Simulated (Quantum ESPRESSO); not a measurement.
# Quick settings and what they miss: Ni₃Ge (P1, 4 atoms in the cell)

Self-consistent single point.

```
Ni3Ge
1.0
    3.53033     0.00000     0.00000
    0.00000     3.53033     0.00000
    0.00000     0.00000     3.53033
Ni Ge
3 1
Direct
  0.49573   0.99155   0.49288
  0.00484   0.50592   0.49761
  0.49248   0.50147   0.00816
  0.00696   0.00106   0.00136
```

Level of theory: LDA (PZ), PSlibrary ultrasoft (LDA) pseudopotentials (plane waves; Quantum ESPRESSO).

Base settings: ecutwfc = 50 Ry; ecutrho = 300 Ry; occupations = smearing; smearing = gaussian; degauss = 0.019992 Ry; potentials = {Ni: Ni.pz-n-rrkjus_psl.1.0.0.UPF, Ge: Ge.pz-n-rrkjus_psl.1.0.0.UPF}; K_POINTS = automatic 7 7 7 0 0 0; conv_thr = 1e-10 Ry.

Tight run (finer mesh or higher cutoff; not a proven limit): ecutwfc: 50 Ry → 70 Ry; ecutrho: 300 Ry → 420 Ry; conv_thr: 1e-10 Ry → 7.3e-11 Ry; K_POINTS: automatic 7 7 7 0 0 0 → automatic 10 10 10 0 0 0. It gave Fermi level (on the code's own zero) 13.62 eV; pressure -5.14 GPa; largest force (vector length) 0.676 eV/Å.

Quick runs, as changes from the base:
- A: the base itself
- B: ecutwfc: 50 Ry → 25 Ry; ecutrho: 300 Ry → 150 Ry; pseudopotentials: {Ni: Ni.pz-n-rrkjus_psl.1.0.0.UPF, Ge: Ge.pz-n-rrkjus_psl.1.0.0.UPF} → {Ni: Ni.pbe-n-rrkjus_psl.1.0.0.UPF, Ge: Ge.pbe-n-rrkjus_psl.1.0.0.UPF}; K_POINTS: automatic 7 7 7 0 0 0 → automatic 2 2 2 1 1 1; input_dft: default → pbesol [PBEsol]
- C: ecutwfc: 50 Ry → 40 Ry; ecutrho: 300 Ry → 240 Ry; smearing: gaussian → fermi-dirac; degauss: 0.019992 Ry → 0.0099958 Ry; conv_thr: 1e-10 Ry → 7.3e-05 Ry; K_POINTS: automatic 7 7 7 0 0 0 → automatic 6 6 6 0 0 0
- D: ecutwfc: 50 Ry → 40 Ry; ecutrho: 300 Ry → 240 Ry; degauss: 0.019992 Ry → 0.0099958 Ry; K_POINTS: automatic 7 7 7 0 0 0 → automatic 2 2 2 0 0 0
- E: ecutwfc: 50 Ry → 25 Ry; ecutrho: 300 Ry → 150 Ry; degauss: 0.019992 Ry → 0.0147 Ry; K_POINTS: automatic 7 7 7 0 0 0 → automatic 4 4 4 1 1 1
- F: ecutwfc: 50 Ry → 35 Ry; ecutrho: 300 Ry → 210 Ry; pseudopotentials: {Ni: Ni.pz-n-rrkjus_psl.1.0.0.UPF, Ge: Ge.pz-n-rrkjus_psl.1.0.0.UPF} → {Ni: Ni.pbe-n-rrkjus_psl.1.0.0.UPF, Ge: Ge.pbe-n-rrkjus_psl.1.0.0.UPF}; K_POINTS: automatic 7 7 7 0 0 0 → automatic 4 4 4 0 0 0; input_dft: default → pbesol [PBEsol]

Energies are extrapolated to zero smearing width, which holds to low order in the width alone (under cold and Methfessel-Paxton smearing the free energy itself is taken).

Dashes: energy of B, F, another energy zero; pressure of C, not trusted under this conv_thr with d or f elements.

† marks runs with another functional, U, potentials or spin treatment: their distance from the tight run is not a convergence error alone.

The count of work is k-points × plane waves × bands × iterations; it is no time. 

The starting cell comes from a database of computed structures (which also holds hypothetical and non-ambient phases and stackings), without a prior relaxation at this level. Its atoms were displaced at random from the sites of space group no. 221. Spin polarisation is off. In the base run, with a pressure of about -6 GPa the cell is away from its equilibrium volume at this level.

```csv
run,energy less tight (meV/atom),pressure less tight (GPa),largest miss in a force vector (eV/Å),count of work / tight
A,7.7,-0.83,0.002,0.18
B†,–,-76.36,0.071,0.0013
C,46.2,–,0.007,0.052
D,15.1,-4.86,0.172,0.0075
E,811.8,-79.92,0.059,0.012
F†,–,7.14,0.072,0.022
```

Among the runs at the tight run's level, the energy misses run from 7.7 to 811.8 meV/atom.
